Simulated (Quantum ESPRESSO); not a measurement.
## Short convergence ladders for Cd (P-3m1, 2 atoms in the cell)

```xyz
2
Lattice="2.9711 0.0000 0.0000 -1.4855 2.5730 0.0000 0.0000 0.0000 5.6031" Properties=species:S:1:pos:R:3 pbc="T T T"
Cd     0.0000     1.7153     1.4508
Cd     1.4855     0.8577     4.2024
```

Base method: PBE, GBRV 1.5 ultrasoft (PBE) pseudopotentials (plane waves; Quantum ESPRESSO 7.5).

Base settings: ecutwfc = 40 Ry; ecutrho = 200 Ry; occupations = smearing; smearing = gaussian; degauss = 0.0073499 Ry; potentials = {Cd: cd_pbe_v1.uspp.F.UPF}; K_POINTS = automatic 9 9 4 0 0 0; conv_thr = 1e-11 Ry; mixing_beta = 0.4.

The count of work is k-points × plane waves × bands × iterations; it is no time. Core times come from one kind of shared machine, to one figure; runs under 30 s give none.

**The k-point mesh at a smearing width of 0.05 eV**

In this ladder: degauss = 0.0036749 Ry.

Only quantities that move along the ladder and can be compared are tabulated.

```csv
K_POINTS,free energy less the last step's (meV/atom),pressure (GPa),largest difference of a force vector from the last step's (eV/Å),count of work / last,core time / last (rough)
automatic 5 5 2 0 0 0,92.82,3.66,0.075,0.015,–
automatic 7 7 3 0 0 0,-27.26,3.08,0.017,0.028,–
automatic 10 10 5 0 0 0,-6.72,3.15,0.013,0.081,–
automatic 14 14 7 0 0 0,5.15,3.28,0.001,0.20,0.2
automatic 17 17 8 0 0 0,2.87,3.22,0.003,0.33,0.4
automatic 25 25 12 0 0 0,0.00,3.17,0.000,1.0,1
```

State of the pressure at the end of the ladder: still drifting one way, by 0.11 GPa over the last two steps, so the last step is no safe reference.

Coarsest K_POINTS that holds the free energy within 2 meV/atom: not settled: the last two steps still differ by 2.9 meV/atom, over half the tolerance, so the ladder does not show it.

Coarsest K_POINTS that holds the forces within 0.01 eV/Å of the last step, with all finer ones: automatic 14 14 7 0 0 0, at 0.20 of the last step's count of work and about 0.2 of the last step's time; the step before is off by 0.013 eV/Å.

**The mesh under tetrahedron occupations**

In this ladder: occupations = tetrahedra_opt; smearing = default; degauss = default.

Only quantities that move along the ladder and can be compared are tabulated.

```csv
K_POINTS,free energy less the last step's (meV/atom),pressure (GPa),largest difference of a force vector from the last step's (eV/Å),count of work / last,core time / last (rough)
automatic 5 5 3 0 0 0,104.31,4.70,0.043,0.020,–
automatic 7 7 3 0 0 0,61.90,4.16,0.017,0.033,–
automatic 8 8 4 0 0 0,48.69,3.58,0.007,0.058,–
automatic 12 12 6 0 0 0,12.67,3.20,0.002,0.62,0.5
automatic 19 19 9 0 0 0,2.56,3.17,0.000,0.48,0.6
automatic 24 24 11 0 0 0,0.00,3.15,0.000,1.0,1
```

Coarsest K_POINTS that holds the forces within 0.02 eV/Å of the last step, with all finer ones: automatic 7 7 3 0 0 0, at 0.033 of the last step's count of work; the step before is off by 0.043 eV/Å.

Coarsest K_POINTS that holds the pressure within 0.5 GPa of the last step, with all finer ones: automatic 8 8 4 0 0 0, at 0.058 of the last step's count of work; the step before is off by 1.0 GPa.

Coarsest K_POINTS that holds the free energy within 5 meV/atom: not settled: the last two steps still differ by 2.6 meV/atom, over half the tolerance, so the ladder does not show it.

On the base run: the starting cell has typed, rounded lattice constants, without a prior relaxation at this level. Its lattice was rescaled by up to half a per cent. One atom was moved a little off its site on purpose. In the base run, with a pressure of about 4 GPa the cell is away from its equilibrium volume at this level.
